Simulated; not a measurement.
Consider interstitial C in silicon strained by +1.5 % along x and y, z held, neutral cell. The step: several atoms move together, C the farthest; the atom moves 1.44 Å along (-0.05, -0.25, 0.05) of the unit cell; the moving atom starts with neighbours Si at 1.75, 2 Si at 1.83 Å and ends with Si at 1.75, 2 Si at 1.83 Å. DFT values are from the program (plane-wave PAW, 420 eV unless said) in a cell of 64 host sites, spin-restricted, static, with no finite-size correction. The charge state is imposed; whether it is stable for some Fermi level was not computed. Sites that were not tried may lie lower. For the PBE band: the saddle point's order was not checked.

| Level | Forward barrier (eV) | Cost of the band or of the saddle's single point |
|---|---|---|
| CHGNet universal potential (has no charge state), its own band | 0.54 | - |
| PBE, a 2×2×2 k-point mesh shifted by half a step, band relaxed | 0.68 | very roughly 40 core-minutes |
| PBE, a 3×3×3 k-point mesh shifted by half a step, same geometries | 0.70 | roughly 8 core-minutes |

The program is an electronic-structure code.
